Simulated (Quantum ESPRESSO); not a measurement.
## Short convergence ladders for a (110) slab of TiAl (cut from a parent of space group no. 123; 6 atoms in the cell)

```
CELL_PARAMETERS angstrom
      4.09035     0.00000     0.00000
      0.00000     4.02224     0.00000
      0.00000     0.00000    18.02232
ATOMIC_POSITIONS crystal
  Ti 0.00000 0.75000 0.38841
  Al 0.50000 0.25000 0.38841
  Ti 0.00000 0.25000 0.50000
  Al 0.50000 0.75000 0.50000
  Ti 0.00000 0.75000 0.61159
  Al 0.50000 0.25000 0.61159
```

Base method: PBE, PseudoDojo standard norm-conserving (PBE) pseudopotentials (plane waves; Quantum ESPRESSO 7.5).

Base settings: ecutwfc = 85 Ry; occupations = smearing; smearing = gauss; degauss = 0.0073499 Ry; mixing_mode = local-TF; potentials = {Ti: Ti.upf, Al: Al.upf}; K_POINTS = automatic 4 4 1 0 0 0; conv_thr = 1e-10 Ry; mixing_beta = 0.4.

The count of work is k-points × plane waves × bands × iterations; it is no time. Core times come from one kind of shared machine, to one figure; runs under 30 s give none.

**The vacuum**

The mesh stays at the base's, so the ladder's end is converged at best in this setting alone.

Only quantities that move along the ladder and can be compared are tabulated.

| vacuum between outermost atoms (Å) | free energy less the last step's (meV/atom) | largest difference of a force vector from the last step's (eV/Å) | count of work / last | core time / last (rough) |
|---|---|---|---|---|
| 3.0 | -272.64 | 0.391 | 0.20 | 0.2 |
| 5.0 | -3.03 | 0.167 | 0.24 | 0.2 |
| 14.0 | 0.00 | 0.000 | 0.64 | 0.6 |
| 25.0 | 0.00 | 0.000 | 1.0 | 1 |

Smallest vacuum between outermost atoms (Å) that holds the forces within 0.005 eV/Å of the last step, with all finer ones: 14.0; the step before is off by 0.17 eV/Å.

Smallest vacuum between outermost atoms (Å) that holds the free energy within 0.5 meV/atom of the last step, with all finer ones: 14.0; the step before is off by 3.0 meV/atom.

**The k-point mesh**

Only quantities that move along the ladder and can be compared are tabulated.

```csv
K_POINTS,free energy less the last step's (meV/atom),largest difference of a force vector from the last step's (eV/Å),count of work / last,core time / last (rough)
automatic 2 2 1 0 0 0,69.49,0.240,0.23,0.3
automatic 4 4 1 0 0 0,4.78,0.051,0.56,0.6
automatic 4 5 1 0 0 0,3.97,0.014,0.66,0.7
automatic 7 7 1 0 0 0,0.00,0.000,1.0,1
```

Coarsest K_POINTS that holds the free energy within 2 meV/atom: not settled: the last two steps still differ by 4.0 meV/atom, over half the tolerance, so the ladder does not show it.

Coarsest K_POINTS that holds the forces within 0.02 eV/Å: not settled: the last two steps still differ by 0.014 eV/Å, over half the tolerance, so the ladder does not show it.

**The plane-wave cutoff**

The mesh stays at the base's, so the ladder's end is converged at best in this setting alone.

Only quantities that move along the ladder and can be compared are tabulated.

```csv
ecutwfc,free energy less the last step's (meV/atom),largest difference of a force vector from the last step's (eV/Å),count of work / last,core time / last (rough)
42 Ry,1020.32,0.109,0.31,0.3
59 Ry,58.84,0.003,0.41,0.4
85 Ry,0.15,0.000,0.78,0.8
102 Ry,0.00,0.000,1.0,1
```

Coarsest ecutwfc that holds the forces within 0.02 eV/Å of the last step, with all finer ones: 59 Ry, at 0.41 of the last step's count of work and about 0.4 of the last step's time; the step before is off by 0.11 eV/Å.

Coarsest ecutwfc that holds the free energy within 0.5 meV/atom of the last step, with all finer ones: 85 Ry; the step before is off by 59 meV/atom.

On the base run: the starting cell has typed, rounded lattice constants, without a prior relaxation at this level. The slab is cut from that crystal, and its faces are unrelaxed. Its lattice was rescaled by up to half a per cent. Spin polarisation is off. Without a gap this mesh is coarse (it stands for a supercell whose shortest in-plane vector is 16 Å).
